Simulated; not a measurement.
**Refining one setting for Ca2ZnN2 (I4/mmm, 5 atoms in the cell)**

```
Ca2ZnN2
1.0
   -1.78964     1.78964     6.27570
    1.78964    -1.78964     6.27570
    1.78964     1.78964    -6.27570
Ca Zn N
2 1 2
Direct
  0.66286   0.66286   0.00000
  0.33714   0.33714   0.00000
  0.00000   0.00000   0.00000
  0.85433   0.85433   0.00000
  0.14567   0.14567   0.00000
```

Computed with HSE06, default PAW files made with PBE (plane waves).

The starting cell comes from a database of computed structures (which also holds hypothetical and non-ambient phases and stackings), without a prior relaxation at this level. Its lattice was rescaled by a random factor within 2.5 % of one. The program's pressure includes its estimate of the finite-basis (Pulay) stress.

Held fixed: basis.ecutwfc = 420 eV; hamiltonian.xc = hse06; hamiltonian.pseudopotentials = {kind: paw} (the program's default PAW files); scf.occupations.method = fixed.

One setting was refined from run 1 to run 5; energies are per atom, relative to the last run.

```tsv
run	ΔF (meV/atom)	pressure (GPa)	largest force (eV/Å)	gap (eV)	iterations
1	106.5	0.50	0.276	1.627	21
2	8.3	-0.25	0.199	1.824	17
3	1.85	-0.23	0.192	1.636	17
4	0.28	-0.25	0.194	1.793	16
5	0.00	-0.25	0.194	1.636	17
```

Q: Which keyword was swept?

A: Several could match; the one computed here: kpoints.mp_grid.grid, over 2 2 2, 3 3 3, 4 4 4, 5 5 5, 6 6 6. The gap is read on the mesh's own k-points: it swings between 1.63 to 1.64 eV on the even grids and 1.79 to 1.82 eV on the odd ones, while the energy settles. The odd grids miss k-points that lower the gap, and a band path could lower it further.

Keys are those of the program.
